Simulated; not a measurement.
For rock-salt LuN, PBEsol (PAW) gives:

```
Quantity                  Result
------------------  ------------
lattice constant a       4.701 Å
cohesive energy     6.97 eV/atom
```

Q: What does PBE-D3(BJ) (PAW) give for the same quantities?

A: 
- lattice constant a: 4.723 Å (grows by 0.5 %)
- cohesive energy: 6.82 eV/atom (shrinks by 0.15 eV/atom)

Changes are worked out from the printed values.

Unless a cell is named, each level is at its own relaxed cell (PBEsol 12.99, PBE-D3(BJ) 13.17 Å³/atom).

Levels without +SOC leave out spin–orbit coupling, which shifts energies and cells of such heavy elements.

The program's density-functional and Hartree–Fock values are scalar-relativistic unless marked +SOC, with PAW data made under PBE.

The program is a quantum-chemistry and plane-wave code.
